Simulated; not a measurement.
Consider Br vacancy in LaBr3 (P6_3/m), charge state +1. The step: a nearby Br atom hops onto the vacant site; the atom moves 2.86 Å along (0.17, 0.32, 0.40) of the unit cell; the moving atom starts with neighbours Br at 3.51, 2 Br at 3.53; La at 3.09, La at 3.18, La at 3.21 Å and ends with Br at 3.51, 2 Br at 3.53; La at 3.09, La at 3.18, La at 3.21 Å. A PBE band (plane-wave PAW, the Γ point alone, 64 host sites, 22 SCF runs with any check of the saddle's order, static, no finite-size correction) gives a forward barrier of 0.32 eV. The saddle point's order was not checked, and it lies on a symmetry element of the cell, where a band can be held. The charge state is imposed; whether it is stable for some Fermi level was not computed. Forms of the defect that were not tried may lie lower.

Single points at the band's start and saddle point can refine it. Rough cost of one point, in units of the band's mean SCF on the same machine:

```csv
Level,Cost of one point
"PBE, a 2×2×2 k-point mesh shifted by half a step along c",about 7
"r2SCAN at 500 eV, the Γ point alone",about 3
```

Task: Which of these move the barrier by more than 0.1 eV, and how far does each move it?

Result: Not one does. PBE, a 2×2×2 k-point mesh shifted by half a step along c: +0.01 eV; r2SCAN at 500 eV, the Γ point alone: +0.03 eV. Each functional is compared with PBE at the same k-points.

The program is an electronic-structure code.
